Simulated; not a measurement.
The reference is InAs in the zinc blende structure (space group F-43m, No. 216; a = 6.187 Å). Axes: x, y, z lie along the cube axes.

(Cell as relaxed with PBE.)

Levels (PAW, earlier PAW set): PBE (420 eV, no spin-orbit coupling); r2SCAN (500 eV, no spin-orbit coupling).

Each level relaxes its own structure.

```tsv
base	PBE	r2SCAN
volume per atom	29.60 Å³	28.49 Å³
lattice parameter a	6.187 Å	6.108 Å
band gap	zero	0.08 eV
```

Perturbation: a pure shear with ε_xz = ε_zx = -0.0019; the atoms relax in the strained cell.

| quantity | PBE | r2SCAN |
|---|---|---|
| valley order (the lowest conduction-band minima on the path, energy above the VBM, named in the base's zone) | Γ 0.01 eV; L along [1-11] 0.80 eV; L along [11-1] 0.83 eV | Γ 0.07 eV; L along [1-11] 1.22 eV; L along [11-1] 1.25 eV |
| shortest interatomic distance | 2.678 Å | 2.644 Å |
| energy relative to the base (free energy F) | 0.0 meV/atom | 0.0 meV/atom |
| pressure (mean of the normal stresses, compression positive) | 0.0 GPa | 0.0 GPa |

Both order the valleys alike; PBE's shortest interatomic distance lies 0.034 Å above r2SCAN's (1.3 %); the two agree on the energy relative to the base and pressure. Neither level is exact; r2SCAN is the comparison here, not a measurement.

Stability against distortions was not tested. All final runs are without spin polarisation. Gaps under 0.05 eV, about the width of the smearing, are given as zero. A zero or small gap of InAs can be the functional's error rather than a property of the material.
